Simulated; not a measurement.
System: interstitial Na in wurtzite BeO (charge state +1). Level of theory: PBE, PAW (plane waves to 420 eV).

Settings: 72 host sites, the relaxed PBE lattice, the Γ point alone, smearing 0.01 eV, spin-restricted, no image-charge correction. Static, classical nuclei. The charge state is imposed; whether it is stable for some Fermi level was not computed. Sites that were not tried may lie lower.

Barriers: single points on a 2×2×2 k-point mesh shifted by half a step along c at the bands' geometries (they differ from the bands' own by up to 0.10 eV, and are uncertain by about as much).

The step: several atoms move together, Na the farthest. Atoms about the jump, Cartesian Å from the middle of the jump, before and after:

```csv
atom,x0,y0,z0,x1,y1,z1
Na1,-0.20,0.11,1.10,0.20,-0.11,-1.10
O2,-1.17,1.19,-0.30,-1.19,1.12,-0.16
O3,0.25,-1.27,-0.30,0.20,-1.27,0.42
O4,1.54,1.12,-0.16,1.58,1.12,-0.16
Be5,-1.21,-0.47,-0.62,-1.28,-0.45,0.55
Be6,1.68,-0.49,0.27,1.68,-0.45,0.55
Be7,0.22,2.04,0.27,0.20,1.94,0.39
Be8,-1.17,1.21,-1.97,-1.26,1.21,-1.93
Be9,0.27,-1.28,-1.97,0.20,-1.28,-2.82
Be10,1.56,1.13,-1.86,1.66,1.21,-1.93
O11,-1.17,-0.45,-2.21,-1.23,-0.42,-2.50
O12,-1.20,-0.47,2.62,-1.23,-0.42,2.15
O13,0.22,1.93,-2.38,0.20,1.90,-2.36
O14,1.59,-0.43,-2.38,1.62,-0.42,-2.50
O15,1.56,-0.47,2.04,1.62,-0.42,2.15
O16,0.18,1.92,2.04,0.20,1.90,2.04
Be17,0.25,-1.34,2.75,0.20,-1.26,2.10
Be18,-1.23,1.23,2.75,-1.17,1.15,2.58
Be19,1.58,1.14,2.59,1.56,1.15,2.58
O20,-2.52,-1.23,-0.22,-2.51,-1.22,-0.17
O21,0.22,3.53,-0.19,0.20,3.47,-0.17
O22,2.97,-1.24,-0.19,2.90,-1.22,-0.17
Be23,0.20,-2.80,0.34,0.20,-2.87,0.44
Be24,-2.52,1.91,0.34,-2.53,1.91,0.37
Be25,2.92,1.91,0.37,2.92,1.91,0.37
Be26,-2.59,-1.27,-1.97,-2.52,-1.22,-1.86
Be27,0.20,3.49,-1.86,0.20,3.48,-1.83
Be28,2.92,-1.23,-1.86,2.92,-1.22,-1.86
```

### Question
Where do these atoms stand at the saddle point, and how high is it?

### Answer

```
atom      x      y      z
----  -----  -----  -----
Na1    0.18   0.33  -0.17
O2    -1.53   1.08  -0.26
O3     0.43  -1.52  -0.27
O4     1.68   1.45  -0.26
Be5   -1.74  -0.23   0.53
Be6    1.66  -1.02   0.52
Be7    0.64   2.29   0.52
Be8   -1.28   1.12  -1.90
Be9    0.25  -1.33  -1.90
Be10   1.60   1.22  -1.89
O11   -1.14  -0.47  -2.36
O12   -1.20  -0.41   2.00
O13    0.15   1.90  -2.36
O14    1.56  -0.41  -2.37
O15    1.54  -0.49   2.00
O16    0.23   1.92   2.00
Be17   0.16  -1.25   2.56
Be18  -1.17   1.16   2.56
Be19   1.58   1.11   2.56
O20   -2.61  -1.23  -0.19
O21    0.23   3.55  -0.19
O22    2.96  -1.30  -0.20
Be23   0.22  -2.89   0.35
Be24  -2.63   1.94   0.35
Be25   2.97   1.98   0.35
Be26  -2.52  -1.23  -1.88
Be27   0.19   3.47  -1.88
Be28   2.90  -1.23  -1.88
```
It lies 2.34 eV above the start and 2.34 eV above the end. The program found a first-order saddle point.
